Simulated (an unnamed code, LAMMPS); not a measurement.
**Random Si-Ge alloy, 5x5x5 cubic cells, lattice parameter by Vegard's rule**

Cell 27.87 × 27.87 × 27.87 Å, Si639Ge361, 1000 atoms. Prepared with Tersoff's 1989 multicomponent potential (SiCGe.tersoff) (LAMMPS): minimisation. 

That structure was relaxed on with PBE, support functions at accuracy medium on the grid of 370 eV (unnamed code). Basis: localised support functions (accuracy medium) on a full density matrix. k-points: zone centre alone; occupations: Fermi-Dirac, 0.020 eV; spin polarisation not allowed. Scalar-relativistic, no spin-orbit coupling.

### Question
What does DFT change in the classical structure?

### Answer
The energy falls by 0.5 meV an atom over 3 steps; atoms move by 0.015 Å root mean square, 0.03 Å at most.
```tsv
quantity	classical minimum	after DFT steps
4-fold atoms (%)	100.0	100.0
spread of bond angles (°)	1.0	1.2
```
